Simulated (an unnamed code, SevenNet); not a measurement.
## BaMg2Sb2 (P-3m1, No. 164; start mp-9567): properties by level of theory

```csv
level (code),lattice constant a (Å),c axis length (Å),enthalpy of formation (eV/atom)
SevenNet-0 (SevenNet),4.801,…,-0.791
SevenNet-l3i5 (SevenNet),4.802,…,…
PBEsol (unnamed code),4.757,…,-0.789
```

### Question
Complete the blanks.

### Answer

- SevenNet-0 (SevenNet), c axis length (Å): 8.313
- SevenNet-l3i5 (SevenNet), c axis length (Å): 8.285
- SevenNet-l3i5 (SevenNet), enthalpy of formation (eV/atom): -0.779
- PBEsol (unnamed code), c axis length (Å): 8.058

Caveats: the relaxation could not lower the start's symmetry, so the cell can be a saddle point above a distorted one (SevenNet-0, SevenNet-l3i5, PBEsol). The unnamed code's density-functional and Hartree–Fock values are scalar-relativistic unless marked +SOC, with PAW data made under PBE.

Static lattice: no zero-point or thermal effects.

A start named mp-… is a Materials Project structure, which can be a computed phase never made.
